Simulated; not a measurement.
Base system: Yb in the fcc (Cu type) structure (space group Fm-3m, No. 225; relaxed with 0.1 eV smearing).

```xyz
1
Lattice="0.0000 2.5337 2.5337 2.5337 0.0000 2.5337 2.5337 2.5337 0.0000" Properties=species:S:1:pos:R:3 pbc="T T T"
Yb     0.0000     0.0000     0.0000
```

Cartesian axes are those of the cell as printed.

Method: PBEsol, spin-orbit coupling left out, earlier PAW set.

Base values:

| Item | Result |
|---|---|
| Pressure | 0.0 GPa |

One thing is altered: biaxial strain −1.34 %, plane normal [110], relaxed out of plane (Cartesian); in-plane vectors clamped, the third vector and the atoms free.

Task: How does this affect the pressure?

Result: The pressure (mean of the normal stresses, compression positive) goes from zero to 0.5 GPa.

Task: What happens to the out-of-plane strain?

Result: The out-of-plane strain comes out as +0.52 %.

The state of the 4f shell was not checked for lower solutions. Stability against distortions was not tested. Starting moments died away, wholly or in part, for the base; another magnetic solution may exist. The final runs are not spin-polarised.
